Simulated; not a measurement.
Consider TaS2 in the CdI2 type structure (space group P-3m1, No. 164; layered, stacked along the Cartesian z axis; relaxed with 0.1 eV smearing).

```yaml
crystal:
  lattice:
    - [3.27783, 0.00000, 0.00000]
    - [-1.63891, 2.83868, 0.00000]
    - [0.00000, 0.00000, 5.58762]
  atoms:
    - { symbol: Ta, position: [0.00000, 0.00000, 0.00000] }
    - { symbol: S, position: [0.33333, 0.66667, 0.27709] }
    - { symbol: S, position: [0.66667, 0.33333, 0.72291] }
```

Cartesian axes are those of the cell as printed.

All numbers come from PBEsol-D3(BJ), no spin-orbit coupling, earlier PAW set.

Before the change:

```
Item        Value
--------  -------
Pressure  0.0 GPa
```

Modification: biaxial strain +0.62 %, plane normal [001], relaxed out of plane (Cartesian); in-plane vectors clamped, the third vector and the atoms free.

Predict the new pressure.

The pressure (mean of the normal stresses, compression positive) goes from zero to -0.9 GPa.

What happens to the out-of-plane strain?

The out-of-plane strain comes out as -0.26 %.

The three-atom cell holds TaS2 in its undistorted 1T form and leaves out the charge-density wave that this phase forms on cooling. No phonon test of stability was made. The final runs are not spin-polarised. An odd electron count without spin: TaS2.
